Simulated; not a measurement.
Starting structure for Cu on monolayer 1H MoS2, one in a 3x3 cell, started at the site 'bridge S-S (span 3.2 Å)'.

Host crystal: monolayer 1H MoS2, with a band gap (PBE, scalar-relativistic without spin-orbit coupling).

```
CELL_PARAMETERS angstrom
      9.55396     0.00000     0.00000
     -4.77698     8.27397     0.00000
      0.00000     0.00000    22.50000
ATOMIC_POSITIONS crystal
  Mo 0.11111 0.22222 0.50000
  Mo 0.11111 0.55556 0.50000
  Mo 0.11111 0.88889 0.50000
  Mo 0.44444 0.22222 0.50000
  Mo 0.44444 0.55556 0.50000
  Mo 0.44444 0.88889 0.50000
  Mo 0.77778 0.22222 0.50000
  Mo 0.77778 0.55556 0.50000
  Mo 0.77778 0.88889 0.50000
  S  0.22222 0.11111 0.56945
  S  0.22222 0.44444 0.56945
  S  0.22222 0.77778 0.56945
  S  0.55556 0.11111 0.56945
  S  0.55556 0.44444 0.56945
  S  0.55556 0.77778 0.56945
  S  0.88889 0.11111 0.56945
  S  0.88889 0.44444 0.56945
  S  0.88889 0.77778 0.56945
  S  0.22222 0.11111 0.43055
  S  0.22222 0.44444 0.43055
  S  0.22222 0.77778 0.43055
  S  0.55556 0.11111 0.43055
  S  0.55556 0.44444 0.43055
  S  0.55556 0.77778 0.43055
  S  0.88889 0.11111 0.43055
  S  0.88889 0.44444 0.43055
  S  0.88889 0.77778 0.43055
  Cu 0.05556 0.27778 0.65123
```

Computed with PBE (plane waves to 420 eV, PAW).

Slab: 28 atoms; k 2x2x1, smearing 0.01 eV, dipole-corrected; 1 atoms held, the rest relaxed; held to the part of the start's symmetry that mesh and held atoms allow; spin-polarised, no spin-orbit, no U, no dispersion correction. Held atoms (counted from 1): 5.

Question: Which atoms move most when this structure relaxes, how far, and what energy is gained?

Answer: the energy falls by 0.38 eV. The run ends with a moment of 0.5 μB a cell, a value that depends on the mesh. At the end it is bonded to Mo + 3 S. In PBE it is, or lies within 0.03 eV of, the lowest of the starts that converged. Moves over a fifth of the largest (Å, atoms counted from 1):

```
atom    Δx     Δy     Δz
----  ----  -----  -----
Cu28  0.79  -0.45  -0.54
```

Path of the relaxation:

```csv
step,E − E_final (eV),largest force component (eV/Å)
1,0.376,0.730
3,0.252,0.271
4,0.245,0.157
6,0.239,0.043
8,0.187,0.198
10,0.041,0.252
11,0.008,0.273
13,0.000,0.005
```
